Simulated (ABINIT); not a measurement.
## A series of runs on Li₄NO (P4/mmm, 6 atoms in the cell)

```xyz
6
Lattice="3.2890 0.0000 0.0000 0.0000 3.2890 0.0000 0.0000 0.0000 4.9010" Properties=species:S:1:pos:R:3 pbc="T T T"
Li     0.0000     1.6445     1.2931
Li     0.0000     1.6445     3.6079
Li     1.6445     0.0000     1.2931
Li     1.6445     0.0000     3.6079
N      0.0000     0.0000     0.0000
O      1.6445     1.6445     2.4505
```

Base run A: PBEsol, norm-conserving pseudopotentials (PseudoDojo nc-sr-04 PBEsol standard) run with ABINIT, self-consistent single point without spin polarisation (the cell has an odd number of electrons, and a magnetic state was not tried in any run).

Its settings: pseudos = [Li.upf, N.upf, O.upf]; ecut = 1143 eV; occopt = 6; tsmear = 0.00499791 Ha; ngkpt = 7 7 5; nshiftk = 1; shiftk = 0 0 0; potentials = PseudoDojo nc-sr-04 PBEsol standard; nband = 17; kptopt = 1; nstep = 80; tolvrs = 1e-10.

The starting cell comes from a database of computed structures (which also holds hypothetical and non-ambient phases and stackings), without a prior relaxation at this level. Its lattice was rescaled by a random factor within 2.5 % of one.

ΔF is the free energy per atom less that of run A. 

Run A gave: pressure (GPa) -2.28; largest force (eV/Å) 0.001; TS (meV/atom) 1.7; k-points 30.

Runs:
- B: tsmear, ngkpt = 0.00110248 Ha, 5 5 3
- C: tsmear, ngkpt = 0.00367493 Ha, 5 5 3
- D: tsmear, ngkpt = 0.0110248 Ha, 5 5 3
- E: tsmear, ngkpt = 0.00110248 Ha, 6 6 4
- F: tsmear, ngkpt = 0.00367493 Ha, 6 6 4
- G: tsmear, ngkpt = 0.0110248 Ha, 6 6 4
- H: tsmear, ngkpt = 0.00110248 Ha, 7 7 5
- I: tsmear, ngkpt = 0.00367493 Ha, 7 7 5
- J: tsmear, ngkpt = 0.0110248 Ha, 7 7 5
- K: tsmear, ngkpt = 0.00110248 Ha, 8 8 6
- L: tsmear, ngkpt = 0.00367493 Ha, 8 8 6
- M: tsmear, ngkpt = 0.0110248 Ha, 8 8 6

Problem. What does run G change against A?

Solution. The free energy falls by 1.5 meV/atom, the pressure moves little (-2.28 to -2.30 GPa) and the largest force goes from 0.001 to 0.011 eV/Å.

| run | ΔF (meV/atom) | pressure (GPa) | largest force (eV/Å) | TS (meV/atom) | k-points |
|---|---|---|---|---|---|
| A | 0.00 | -2.28 | 0.001 | 1.7 | 30 |
| B | -3.2 | -2.36 | 0.061 | 0.3 | 12 |
| C | -3.9 | -2.35 | 0.050 | 1.0 | 12 |
| D | -4.7 | -2.39 | 0.024 | -0.9 | 12 |
| E | 1.15 | -2.30 | 0.030 | -0.1 | 30 |
| F | 0.59 | -2.28 | 0.027 | 1.3 | 30 |
| G | -1.45 | -2.30 | 0.011 | 1.7 | 30 |
| H | 0.75 | -2.30 | 0.006 | -0.1 | 30 |
| I | 0.42 | -2.29 | 0.001 | 1.0 | 30 |
| J | -1.85 | -2.30 | 0.002 | 2.6 | 30 |
| K | -1.00 | -2.33 | 0.018 | 0.0 | 60 |
| L | -1.22 | -2.32 | 0.014 | 0.8 | 60 |
| M | -3.0 | -2.34 | 0.011 | 1.6 | 60 |
